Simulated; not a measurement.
Worked example: self-consistent single point of a (100) slab of Pb (cut from a parent of space group no. 225; 4 atoms in the cell).

Computed with PBE (plane waves, PAW).

```
CELL_PARAMETERS angstrom
      3.46884     0.00000     0.00000
     -3.46884     3.46884     0.00000
      0.00000     0.00000    23.48430
ATOMIC_POSITIONS crystal
  Pb 0.00000 0.00000 0.44689
  Pb 0.00000 0.50000 0.34065
  Pb 0.00000 0.00000 0.65935
  Pb 0.00000 0.50000 0.55311
```

Reference input (self-consistent single point, DFT, PBE, plane waves, default PAW files): basis.ecutwfc = 420 eV; kpoints.mp_grid.grid = 11 11 1; hamiltonian.xc = pbe; hamiltonian.pseudopotentials = {kind: paw} (the program's default PAW files); scf.occupations.method = cold; scf.occupations.width = 0.05 eV; efield.axis = 3; efield.dipole_correction = true. This run's input differs from it in these lines:

Input:
```diff
@@ -13,3 +13,3 @@
 kpoints:
-  mp_grid: { grid: [11, 11, 1] }
+  mp_grid: { grid: [13, 13, 1] }
 hamiltonian:
@@ -21,3 +21,3 @@
 scf:
-  occupations: { method: cold, width: 0.05 eV }
+  occupations: { method: cold, width: 0.1 eV }
 output:
```

Output (repeated stretches shortened):

```
SCF iter   1: F=—  HF=-47625.186900 eV  |F-HF|=—  |Δ(HF+E_count)|=         —  Δρ=1.03e-3  dr2=1.58e-2  ethr=1.77e-3  p=0.000 e·Å  D=6.79e-14 V/Å  ΔV_dip=-0.00 eV  dr2_dipole=7.72e-7  V_vac-E_F(+/−)=3.52/3.52 eV  ⟨swp⟩=8.0  Hψ=4410  notcnv=0
all-band conjugate gradients solve this SCF's bands
efield: sawtooth ramp at fractional position 0.9500 (placed from the atoms, in the widest stretch of the axis that holds none …
   [... lines left out ...]
SCF iter   5: F=—  HF=-47625.187391 eV  |F-HF|=—  |Δ(HF+E_count)|=   3.94e-5  S|Δr|=    0.00e0  Δρ=9.42e-6  dr2=5.89e-7  ethr=1.00e-8  p=0.000 e·Å  D=1.32e-7 V/Å  ΔV_dip=-0.00 eV  dr2_dipole=1.06e-10  V_vac-E_F(+/−)=3.67/3.67 eV  ⟨swp⟩=2.8  Hψ=1721  [...]
SCF iter   6: F=-47625.187391 eV  HF=-47625.187391 eV  |F-HF|=8.15e-9  |Δ(HF+E_count)|=   1.20e-7  S|Δr|=    0.00e0  Δρ=3.22e-6  dr2=4.31e-8  ethr=1.79e-10  p=-0.000 e·Å  D=-2.23e-7 V/Å  ΔV_dip=0.00 eV  dr2_dipole=6.23e-11  V_vac-E_F(+/−)=3.67/3.67 [...]
SCF 1 converged in 6 iterations: F = -47625.187391 eV  dr2 = 4.31e-8
Stability not checked (fill_not_monotonic)
Free energy (F): -47625.187391 eV
Internal energy: -47625.185719 eV  (E = F + TS)
E sigma→0 (E₀):  -47625.186834 eV
Entropy (-TS):   -0.001672 eV (-0.418 meV/atom)
Fermi energy:    2.672674 eV
Dipole field:    D = 0.000009 V/Å  (p = 0.000014 e·Å, saw-weighted, corrected)
Work function:   Φ+ = 3.6736 eV   Φ− = 3.6738 eV
Levels:          The Fermi level and band energies are counted from a zero that moves with the ramp; work functions are not
--- Forces (eV/Å), atoms counted from 1 ---
  atom   1  Pb     0.00000000     0.00000000    -0.39304566
  atom   2  Pb     0.00000000    -0.00000000     0.07673374
  atom   3  Pb    -0.00000000     0.00000000    -0.07673404
  atom   4  Pb    -0.00000000     0.00000000     0.39304643
```

The run converged in 6 iterations. Against the reference run the free energy falls by 11.0 meV/atom and the largest force goes from 0.529 to 0.393 eV/Å.

The starting cell comes from a database of computed structures (which also holds hypothetical and non-ambient phases and stackings), without a prior relaxation at this level. The slab is cut from that crystal, and its faces are unrelaxed. Its lattice was rescaled in the plane by a random factor within 2.5 % of one.
